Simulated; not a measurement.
The program is run on MnO2 (P1, 6 atoms in the cell), and the run fails. The aim is a self-consistent single point with DFT, PBEsol, plane waves, PAW files made with PBE.

Cell that was meant: a = 4.4004 Å, b = 4.4004 Å, c = 2.8671 Å, α = 90.00°, β = 90.00°, γ = 90.00°.

Part of the input:

```yaml
  occupations:
    method: methfessel_paxton
    width: 0.1
  max_iter: 3
output:
  forces: true
  eigenvalues: true
```

Output (repeated stretches shortened):

```
SCF iter   1: F=—  HF=-9982.733852 eV  |F-HF|=—  |Δ(HF+E_count)|=         —  Δρ=2.45e-1 (↑8.61e-2 ↓2.45e-1)  dr2=4.97e1  dr2_m=5.48e0  M=4.689 μB ∫|m|=5.012 μB  β_m=0.30  ethr=3.10e-3  ⟨swp⟩=5.2  Hψ=60870  notcnv=0
all-band conjugate gradients solve this SCF's bands
preconditioner: auto → Kerker (q_TF=auto, 2.716 Å⁻¹)
   [... lines left out ...]
spin-set hold released at iteration 2 (site moments show no strong build)
SCF iter   3: F=—  HF=-9980.455912 eV  |F-HF|=—  |Δ(HF+E_count)|=   8.55e-1  S|Δr|=    0.00e0  Δρ=5.60e-2 (↑5.60e-2 ↓2.51e-2)  dr2=1.32e0  dr2_m=4.62e-1  M=6.000 μB ∫|m|=6.261 μB  β_m=0.19  ethr=3.10e-3  ⟨swp⟩=6.1  Hψ=48667  notcnv=0
Error: did not converge after 3 iterations: dr2 = 1.32e0 (threshold 1.00e-7), under the density mixer `msr1`, which `scf.mixing.algorithm: auto` chose by the deck's other keys (type `scf.mixing.algorithm: msr1` to keep it); raise `scf.max_iter`, which need not help a stalled SCF, or adjust the mixing (`scf.mixing`) or, under a smearing, its width (`scf.occupations.width`, in either direction: another width is another result); this run sums exchange and correlation on more points than the dense box has (`basis.xc_grid`), where a deck that converges on the dense box may not converge: try another level (where the key is left out runs that use forces, runs that use the stress, [...]
```

Problem. What is wrong, and how is it fixed?

Solution. The fault is an iteration limit that is too low. The loop is cut before its threshold is met, so whatever is printed at the end is not self-consistent. To fix it, raise the limit, or leave it to the default. The run ended unconverged after 3 iterations.

An input that runs soundly differs in these lines (not the only fix; some lines may just follow from the change or write a value another way):
```diff
-  max_iter: 3
```

With that input, the run converged in 23 iterations: free energy E − TS (on the zero of these files) -9981.0846 eV; Fermi level (on the code's own zero) 10.71 eV; pressure -5.91 GPa; largest force (vector length) 0.994 eV/Å; size of the cell's spin moment 0.03 μB (DFT, PBEsol, plane waves, PAW files made with PBE).

On the sound input: the starting cell comes from a database of computed structures (which also holds hypothetical and non-ambient phases and stackings), without a prior relaxation at this level. Its atoms were displaced at random from the sites of space group no. 136. The magnetic order is the one reached from the typed start; others were not searched systematically. The run started ferromagnetic, with 4 μB on each Mn, and ended antiferromagnetic, with about 2.1 and -2.2 μB on the two Mn atoms, so the small cell moment doesn't mean a non-magnetic state. With a pressure of about -6 GPa the cell is away from its equilibrium volume at this level. The program's pressure includes its estimate of the finite-basis (Pulay) stress. Without the estimate this run gives -6.75 GPa.

Keys are those of the program.
